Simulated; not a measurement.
# A computed series for ZnS: response to strain

Consider ZnS in the wurtzite structure (space group P6_3mc, No. 186; a = 3.7383 Å, c = 6.1429 Å).

Strains are applied to the cell and any free atomic positions relax.

All numbers come from Kohn–Sham DFT with the LDA functional, run with PAW and 420 eV plane waves, spin-orbit coupling left out.

```
isotropic strain (%)  band gap (eV)
--------------------  -------------
0                              2.19
0.6                            2.11
1.2                               ?
1.8                            1.95
2.4                            1.87
3                              1.79
```

Fit E_g = E₀ + Dε (ε in %) to the rows shown and predict the withheld row.

Least squares on the printed values gives E₀ = 2.19 eV, D = -133 meV per % of strain (largest residual 0.00 eV); this predicts 2.03 eV, and the run gives 2.03 eV, in agreement.

Gaps are read on the SCF mesh and a high-symmetry path. Whether these cells are dynamically stable was not tested.
